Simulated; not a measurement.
Consider GaAs in the zinc blende structure (space group F-43m, No. 216; a = 5.667 Å). Axes: x, y, z lie along the cube axes.

Structures relaxed with r2SCAN (plane waves to 500 eV, PAW, no SOC).

Base:

Simulated powder pattern, Cu Kα1, λ = 1.54056 Å (kinematic, ideal powder, no thermal factors, no anomalous dispersion; the 8 strongest lines at most, above 2 %, up to 2θ = 90°):

```tsv
2θ (°)	I/Imax (%)	hkl
27.24	100	(111)
45.22	75	(220)
53.59	45	(311)
65.88	12	(400)
72.67	18	(331)
83.51	24	(422)
89.87	14	(511)
```

Modification: compressive biaxial strain of 3.00 % in the plane normal to [010], as in epitaxy on a mismatched substrate; the out-of-plane cell vector and the atoms relax.

Q: Predict the new powder pattern.

A: 
Simulated powder pattern, Cu Kα1, λ = 1.54056 Å (kinematic, ideal powder, no thermal factors, no anomalous dispersion; the 8 strongest lines at most, above 2 %, up to 2θ = 90°):

| 2θ (°) | d (Å) | I/Imax (%) | hkl |
|---|---|---|---|
| 27.59 | 3.230 | 100 | (111) |
| 45.39 | 1.996 | 51 | (220) |
| 46.70 | 1.943 | 23 | (202) |
| 52.77 | 1.733 | 16 | (131) |
| 55.10 | 1.665 | 28 | (311) |
| 73.09 | 1.294 | 12 | (331) |
| 82.92 | 1.163 | 8.4 | (242) |
| 85.77 | 1.132 | 15 | (422) |

The indices refer to the base's conventional cell; one index is shown for lines that coincide. The space group is now I-4m2 (No. 119).

No phonon test of stability was made.

The program is a quantum-chemistry and plane-wave code.
